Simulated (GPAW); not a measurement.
Input and output of a self-consistent single point for CaNi₅ (P6/mmm, 6 atoms in the cell) (GPAW).

Computed with LDA (Perdew-Wang 92), GPAW PAW datasets LDA (gpaw-data 1.0.1) (plane waves; GPAW 25.7.0).

```xyz
6
Lattice="4.8749 0.0000 0.0000 -2.4375 4.2218 0.0000 0.0000 0.0000 3.8951" Properties=species:S:1:pos:R:3 pbc="T T T"
Ca     0.0000     0.0000     0.0000
Ni     2.4375     0.0000     1.9475
Ni     1.2187     2.1109     1.9475
Ni    -1.2187     2.1109     1.9475
Ni     0.0000     2.8145     0.0000
Ni     2.4375     1.4073     0.0000
```
Moments meant for the start (each program seeds them in its own way; μB, in the order of the atoms Ca Ni Ni Ni Ni Ni): 0.0 2.0 2.0 2.0 2.0 2.0.

Reference input (self-consistent single point, DFT PBEsol, plane waves, GPAW PAW datasets PBEsol (made by gpaw-setup)): spinpol = true; mode = pw; ecut = 800 eV; xc = PBEsol; kpts = 5 5 6; mesh shift (steps) = 0 0 0; occupations.name = fermi-dirac; occupations.width = 0.1 eV; nbands = -14; convergence.density = 1e-05 e/electron; symmetry.symmorphic = false; symmetry.tolerance = 0.0005. This run's input differs from it in these lines:

```diff
@@ -20,3 +20,3 @@
             mode={'name': 'pw', 'ecut': 800},
-            xc='PBEsol',
+            xc='LDA',
             kpts={'size': (5, 5, 6), 'gamma': True},
```

Its files differ too (potentials: GPAW PAW datasets LDA (gpaw-data 1.0.1)).

Output (repeated stretches shortened):

```
     iter     time        total  log10-change:  magmom
                         energy   eigst   dens
iter:   1 --:--:--   -43.207166                   +10.0167
iter:   2 --:--:--   -44.859546   -0.24  -1.67    +5.4926
iter:   3 --:--:--   -44.988767   -0.86  -1.72    +2.7121
iter:   4 --:--:--   -45.024986   -1.64  -1.90    +2.5089
iter:   5 --:--:--   -45.048903   -2.49  -1.99    +2.3161
iter:   6 --:--:--   -45.101294   -2.94  -2.30    +1.8182
iter:   7 --:--:--   -45.116187   -2.78  -2.36    +1.8376
iter:   8 --:--:--   -45.099531c  -3.71  -2.81    +1.7272
iter:   9 --:--:--   -45.096304c  -4.43  -3.36    +1.5037
   [... lines left out ...]
iter:  26 --:--:--   -45.095895c  -5.51  -4.14    +0.2175
iter:  27 --:--:--   -45.095840c  -7.32  -4.15    +0.2149
iter:  28 --:--:--   -45.095778c  -8.09c -4.19    +0.2137
iter:  29 --:--:--   -45.095714c  -7.95c -4.24    +0.2123
iter:  30 --:--:--   -45.095552c  -7.25  -4.28    +0.2115
iter:  31 --:--:--   -45.095410c  -7.46c -4.44    +0.2088
iter:  32 --:--:--   -45.095327c  -7.37  -4.55    +0.2085
iter:  33 --:--:--   -45.095303c  -8.02c -4.71    +0.2076
iter:  34 --:--:--   -45.095285c  -7.83c -4.80    +0.2016
iter:  35 --:--:--   -45.095283c  -8.16c -4.96    +0.2065
iter:  36 --:--:--   -45.095283c  -8.52c -5.05c   +0.2056
Converged after 36 iterations.

Dipole moment: (0.000000, -0.000000, -0.000000) |e|*Ang

Total magnetic moment: (0.000000, 0.000000, 0.205581)
Local magnetic moments:
   0 Ca ( 0.000000,  0.000000, -0.001331)
   1 Ni ( 0.000000,  0.000000,  0.046529)
   2 Ni ( 0.000000,  0.000000,  0.046529)
   3 Ni ( 0.000000,  0.000000,  0.046529)
   4 Ni ( 0.000000,  0.000000,  0.040552)
   5 Ni ( 0.000000,  0.000000,  0.040552)

Energy contributions relative to reference atoms: (reference = -224969.392204)

Kinetic:        +23.188174
Potential:      -10.880903
External:        +0.000000
XC:             -56.942940
Entropy (-ST):   -0.292690
Local:           -0.313269
SIC:             +0.000000
--------------------------
Free energy:    -45.241628
Extrapolated:   -45.095283

Spin contamination: 0.016472 electrons
Showing only first 2 kpts
   [... lines left out ...]
Fermi level: 6.89757
No gap
   [... lines left out ...]
  0 Ca    0.00000    0.00000    0.00000
  1 Ni    0.00000    0.00000    0.00000
  2 Ni    0.00000    0.00000    0.00000
  3 Ni    0.00000    0.00000    0.00000
  4 Ni    0.00000    0.00000    0.00000
  5 Ni    0.00000    0.00000    0.00000

Stress tensor:
     0.041984     0.000000     0.000000
    -0.000000     0.041984     0.000000
     0.000000     0.000000     0.051690
Stress (GPa, Voigt): [6.7266 6.7266 8.2816 0.     0.     0.    ]
```

The run converged in 36 iterations. GPAW prints stress with tension positive. Against the reference run the pressure goes from -0.65 to -7.24 GPa and the size of the net moment goes from 0.28 to 0.03 μB/atom.

The starting cell comes from a database of computed structures (which also holds hypothetical and non-ambient phases and stackings), without a prior relaxation at this level. The starting moments shrank but did not vanish: the run ended weakly ferromagnetic, with 0.21 μB per cell, which need not be the lowest state. With a pressure of about -7 GPa the cell is away from its equilibrium volume at this level.

Cost on one core of a shared machine: roughly 6 min.
